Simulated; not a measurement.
Unnamed-code run on a sheet of PbO (4 atoms in the cell): self-consistent single point.

Computed with PBE, PAW files (plane waves; the unnamed code).

The change in words: atoms moved at random. Reference geometry:
```
CELL_PARAMETERS angstrom
      3.91851     0.00000     0.00000
      0.00000     3.91851     0.00000
      0.00000     0.00000    16.36593
ATOMIC_POSITIONS crystal
  Pb 0.50000 0.00000 0.57228
  Pb 0.00000 0.50000 0.42772
  O  0.00000 0.00000 0.50000
  O  0.50000 0.50000 0.50000
```

Reference input (self-consistent single point, DFT, PBE, plane waves, PAW files): basis.ecutwfc = 420 eV; kpoints.mp_grid.grid = 6 6 1; hamiltonian.xc = pbe; hamiltonian.pseudopotentials = {kind: paw} (the program's default PAW files); scf.occupations.method = gaussian; scf.occupations.width = 0.1 eV. This run's input differs from it in these lines:

Unnamed-code input:
```diff
@@ -6,6 +6,6 @@
   atoms:
-    - { symbol: Pb, position: [0.500000, 0.000000, 0.572282] }
-    - { symbol: Pb, position: [0.000000, 0.500000, 0.427718] }
-    - { symbol: O, position: [0.000000, 0.000000, 0.500000] }
-    - { symbol: O, position: [0.500000, 0.500000, 0.500000] }
+    - { symbol: Pb, position: [0.489592, 0.001199, 0.574787] }
+    - { symbol: Pb, position: [0.000673, 0.497172, 0.427153] }
+    - { symbol: O, position: [0.004321, -0.004255, 0.499423] }
+    - { symbol: O, position: [0.505414, 0.505884, 0.498637] }
 basis:
```

The program printed (abridged):

```
SCF iter   1: F=—  HF=-24956.949633 eV  |F-HF|=—  |Δ(HF+E_count)|=         —  Δρ=8.05e-2  dr2=2.11e1  ethr=3.10e-3  ⟨swp⟩=6.6  Hψ=2579  notcnv=0
all-band conjugate gradients solve this SCF's bands
preconditioner: auto → Resta (q_TF=auto, 2.008 Å⁻¹)
SCF iter   2: F=—  HF=-24953.756199 eV  |F-HF|=—  |Δ(HF+E_count)|=    3.19e0  Δρ=7.05e-2  dr2=1.11e1  ethr=3.10e-3  ⟨swp⟩=5.0  Hψ=1438  notcnv=0
   [... lines left out ...]
SCF iter   8: F=—  HF=-24951.820064 eV  |F-HF|=—  |Δ(HF+E_count)|=   3.61e-4  Δρ=6.13e-4  dr2=1.93e-3  ethr=9.67e-6  ⟨swp⟩=2.0  Hψ=646  notcnv=0
SCF iter   9: F=—  HF=-24951.819688 eV  |F-HF|=—  |Δ(HF+E_count)|=   3.76e-4  Δρ=4.31e-5  dr2=4.40e-6  ethr=4.81e-6  ⟨swp⟩=2.0  Hψ=591  notcnv=0
SCF iter  10: F=—  HF=-24951.819754 eV  |F-HF|=—  |Δ(HF+E_count)|=   6.57e-5  Δρ=1.31e-5  dr2=6.38e-7  ethr=1.10e-8  ⟨swp⟩=3.3  Hψ=1015  notcnv=0
SCF iter  11: F=-24951.819754 eV  HF=-24951.819754 eV  |F-HF|=7.22e-9  |Δ(HF+E_count)|=   5.72e-8  Δρ=2.77e-6  dr2=1.86e-8  ethr=2.50e-10  ⟨swp⟩=8.8  Hψ=2916  notcnv=0
SCF 1 converged in 11 iterations: F = -24951.819754 eV  dr2 = 1.86e-8
Free energy (F): -24951.819754 eV
Internal energy: -24951.819754 eV  (E = F + TS)
E sigma→0 (E₀):  -24951.819754 eV
Fermi energy:    0.746643 eV
--- Forces (eV/Å), atoms counted from 1 ---
  atom   1  Pb     0.27316532     0.03500240     0.23398236
  atom   2  Pb     0.04923490    -0.00251683    -1.04822646
  atom   3  O     -0.19170569     0.16804569     0.34413637
  atom   4  O     -0.13069082    -0.20052987     0.47011814
--- Stress (GPa, compression-positive) ---
        1.975579      -0.002141       0.178747
       -0.002141       1.778010       0.031067
        0.178747       0.031067       0.970226
  P = ⅓ Tr σ = 1.5746 GPa (15.746 kbar)
  The stress holds the Pulay correction. Without it, at fixed plane waves, as pw.x and ABINIT print it: P = 1.5120 GPa
```

The run converged in 11 iterations. Against the reference run the free energy falls by 4.1 meV/atom, the largest force goes from 1.064 to 1.049 eV/Å and the gap on the mesh goes from 2.760 to 2.773 eV.

The starting cell was generated: these elements placed on a structure prototype, without a prior relaxation; it need not be a known phase or ordering of this composition. Its lattice was rescaled in the plane by a random factor within 2.5 % of one. For this run, on top of that: atoms moved at random. Spin-orbit coupling is off. Forces in this geometry exceed 1 eV/Å.
